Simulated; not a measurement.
Base system: K$_{2}$Sn$_{2}$O$_{3}$ (space group R-3m, No. 166; a = 6.022 Å, c = 14.089 Å (hexagonal axes)). Axes: x lies along a and z along c of the hexagonal cell.

It is then changed as follows: compressive biaxial strain of 2.09 % in the plane normal to [001], as in epitaxy on a mismatched substrate; the out-of-plane cell vector and the atoms relax.

Levels (PAW): PBEsol (420 eV, spin-orbit coupling left out); r2SCAN (500 eV, scalar-relativistic without spin-orbit coupling).

The geometry is relaxed with PBEsol.

PBEsol pressure: 1.58 GPa
PBEsol band gap: 0.87 eV
PBEsol width of the top valence band: 1.91 eV

**Question.** Predict the pressure, band gap and width of the top valence band from r2SCAN.

**Answer.** The pressure rises by 0.07 GPa (1.58 GPa → 1.65 GPa); the band gap rises by 0.334 eV, from 0.87 eV to 1.21 eV; the width of the top valence band goes up by 0.061 eV (1.91 eV → 1.98 eV).

Single points use the geometry relaxed with PBEsol. Their cutoffs differ, which shifts pressures a little. No phonon test of stability was made.
